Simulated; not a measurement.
The parent structure is SnTe in the rock salt structure (space group Fm-3m, No. 225; a = 6.4093 Å). Axes: x, y, z lie along the cube axes.

Calculations: plane-wave PAW DFT at the PBE level (unnamed code 420 eV), spin-orbit coupling left out, earlier PAW set.

A first run, uniaxial strain ε_zz = +0.88 %, gives secant values C11 ≈ 110 GPa and C12 ≈ 3.4 GPa from its stress. A second run applies biaxial strain −2.20 %, plane normal [001], relaxed out of plane.

Problem. What does linear elasticity predict for −ε⊥/ε∥ in the second run, and what does the run give?

Solution. Linear elasticity: 2 C12/C11 = 0.06. The run gives 0.06; any difference comes from nonlinear terms at these strains and numerical noise.

No phonon test of stability was made.
